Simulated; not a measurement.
A run: GaN with a change (biaxial strain −1.50 %, plane normal [001], relaxed out of plane); Kohn–Sham DFT with the PBE functional, run with PAW and 420 eV plane waves, no spin-orbit coupling.

Input:

Input:
```yaml
crystal:
  lattice:
    - [3.1680316912, 0, 0]
    - [0, 3.1680316912, 0]
    - [1.5840158456, -1.5840158456, 2.291307327]
  atoms:
    - { symbol: Ga, position: [0, 0, 0] }
    - { symbol: N, position: [0.75, 0.75, 0.5] }
basis: { ecutwfc: 420, ecutrho_ratio: 4, xc_grid: 2, fft_grid_basis: typed }
kpoints: { mp_grid: { grid: [12, 12, 12] } }
hamiltonian:
  xc: pbe
  dispersion: none
  pseudopotentials: { kind: paw }
scf: { occupations: { method: fermi_dirac, width: 0.05 } }
relax: { f_tol: 0.005, max_steps: 50, cell: { stress_tol: 0.01, fix: [a, b, gamma] } }
output: { forces: true, stress: true }
checkpoint: { write: state.ck, write_every: 1000 }
```

Output (explanatory and most iteration lines left out):

```
Relaxation: its limit of steps is 50 (relax.max_steps)
Pseudopotential: Ga, paw, valence charge 13
Pseudopotential: N, paw, valence charge 5
Crystal: 2 atoms, lattice volume = 22.997 Å³
Basis set: ecut = 420 eV, 459 PW (Γ), exchange–correlation on 48×48×48 points (8 copies of the dense FFT grid, shifted against one another)
Bands: 13, of which v1, the nominal top of the filled ones, is band 9 counted from 1 (8 counted from 0)
Symmetry: 8 space group operations
Space group: I-4m2 (ITA 119), of the structure as read, at distance tolerance 2.8e-5 Å
k-points: 163 of 1728 (time reversal used)
Functional: x = pbe(κ = 0.804, μ = 0.2195149727645171), c = pbe(β = 0.06672455060314922)
SCF iter   1: F=—  HF=-4167.898001 eV  |F-HF|=—  |Δ(HF+E_count)|=         —  Δρ=6.32e-4  dr2=3.35e-5  ethr=1.77e-3  ⟨swp⟩=5.1  Hψ=11044  notcnv=0
SCF iter   2: F=—  HF=-4167.898284 eV  |F-HF|=—  |Δ(HF+E_count)|=   2.82e-4  Δρ=3.45e-4  dr2=1.00e-5  ethr=1.86e-7  ⟨swp⟩=2.7  Hψ=5094  notcnv=0
SCF 1 converged in 6 iterations: F = -4167.898333 eV  dr2 = 3.49e-10
relax step   1: F+E_penalty+E_count = -4167.89833280 eV  Δ(F+E_penalty+E_count) = +0.000e0 eV  max|allowed force component| = 1.804e-16 eV/Å  Δτ_max = 0.0000 Å  P = +4.087 GPa  Ω = 22.997 Å³  fix = [a, b, gamma]  reactions: a +5.045, b +5.045 GPa  (6 SCF iters, dr2 threshold 1.00e-7 eV, accepted)
[... steps on the carried basis left out ...]
relax step   5: F+E_penalty+E_count = -4167.89953281 eV  Δ(F+E_penalty+E_count) = +1.451e-5 eV  max|allowed force component| = 1.665e-16 eV/Å  Δτ_max = 0.0000 Å  P = +2.627 GPa  Ω = 23.174 Å³  energy of the carried Pulay correction = -1.549e-5 eV  fix = [a, b, gamma]  reactions: a +3.940, b +3.940 GPa  (6 SCF iters, dr2 threshold 9.77e-9 eV, accepted)
Crystal: 2 atoms, lattice volume = 23.174 Å³
SCF iter   1: F=—  HF=-4167.899540 eV  |F-HF|=—  |Δ(HF+E_count)|=         —  Δρ=1.44e-6  dr2=5.47e-11  ethr=1.62e-8  ⟨swp⟩=3.2  Hψ=17319  notcnv=0
SCF iter   2: F=—  HF=-4167.899543 eV  |F-HF|=—  |Δ(HF+E_count)|=   3.16e-6  Δρ=7.58e-7  dr2=1.76e-11  ethr=3.04e-13 (applied; sched 1.00e-12)  ⟨swp⟩=2.8  Hψ=4140  notcnv=0
SCF 6 converged in 8 iterations: F = -4167.899543 eV  dr2 = 2.06e-19
SCF converged after 8 iterations
Free energy (F): -4167.899543 eV
Internal energy: -4167.899543 eV  (E = F + TS)
E sigma→0 (E₀):  -4167.899543 eV
Fermi energy:    10.348323 eV
--- Forces (eV/Å), atoms counted from 1 ---
  atom   1  Ga    -0.00000000    -0.00000000    -0.00000000
  atom   2  N      0.00000000     0.00000000     0.00000000
--- Stress (GPa, compression-positive) ---
        3.939858      -0.000000       0.000000
       -0.000000       3.939858       0.000000
        0.000000       0.000000       0.001924
  P = ⅓ Tr σ = 2.6272 GPa (26.272 kbar)
--- Relaxed structure (4 steps of the walk, 4 accepted, 2 SCFs on fresh bases) ---
  cell:  # Å, volume = 23.1737 Å³
    - [3.1680316912, -2.1495503436573544e-96, -6.773020687932785e-19]
    - [-2.1495503436573544e-96, 3.1680316912, 5.2566447492367276e-33]
    - [1.5840158456, -1.5840158456, 2.308956566241398]
  atoms:
    - { symbol: Ga, position: [-1.016825279107454e-34, -1.9902742194789703e-35, 4.46535596032561e-34] }
    - { symbol: N, position: [0.7499999999999999, 0.75, 0.5] }
```

Whether these cells are dynamically stable was not tested. The cell was made from GaN in the zinc blende structure (space group F-43m, No. 216) by this change: biaxial strain −1.50 %, plane normal [001], relaxed out of plane. This is not the structure that GaN has at room temperature and ambient pressure.
